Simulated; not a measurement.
Start from Ce in the fcc (Cu type) structure (space group Fm-3m, No. 225; relaxed with 0.1 eV smearing).

```
Ce
1.0
    0.00000     2.29488     2.29488
    2.29488     0.00000     2.29488
    2.29488     2.29488     0.00000
Ce
1
Cartesian
  0.00000   0.00000   0.00000
```

Cartesian axes are those of the cell as printed.

All numbers come from plane-wave PAW DFT at the PBEsol level (unnamed code 420 eV), scalar-relativistic without spin-orbit coupling, earlier PAW set.

Now apply this change: the cell is stretched by 5.59 % along y with no lateral relaxation; the atoms relax in the strained cell.

Question: Predict the stress tensor and what it implies for the stiffness.

Answer: Stress of the strained cell less that of the base (GPa, compression positive):
```
   -1.9     0.0     0.0
    0.0    -3.2     0.0
    0.0     0.0    -1.9
```

Then −Δσ_ii/ε with ε = 0.0559 gives secant stiffness values (nonlinear terms included at this strain): C22 ≈ 57 GPa, C12 ≈ 34 GPa and C23 ≈ 34 GPa.

As a check, the harmonic strain energy −½ V₀ Δσ:ε is 13 meV/atom; the computed energy rise is 14 meV/atom.

The 4f electrons are in the valence with no U and their state was not checked, so volumes and moments can be off. Stability against distortions was not tested. All final runs are without spin polarisation.
